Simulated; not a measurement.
Base system: TiC in the rock salt structure (space group Fm-3m, No. 225; a = 4.3330 Å; relaxed with 0.1 eV smearing). Axes: x, y, z lie along the cube axes.

Level of theory: PBE/PAW, scalar-relativistic without spin-orbit coupling.

Before the change:

The shortest interatomic distance is 2.167 Å. The band gap comes out as zero.

The change: the cell is stretched by 4.69 % along y with no lateral relaxation, atoms relaxed at fixed cell.

What happens to the energy relative to the base?

The energy rises by 30 meV/atom.

Predict the new stress.

The stress (xx, yy, zz, yz, xz, xy; compression positive) is (-5.2, -18.3, -5.2, 0.0, 0.0, 0.0) GPa.

What does the calculation give for the shortest interatomic distance after the change?

The shortest interatomic distance remains 2.167 Å.

Predict the new band gap.

The band gap remains zero.

The cells carry an imposed strain or load. Whether these cells are dynamically stable was not tested. All final runs are without spin polarisation.
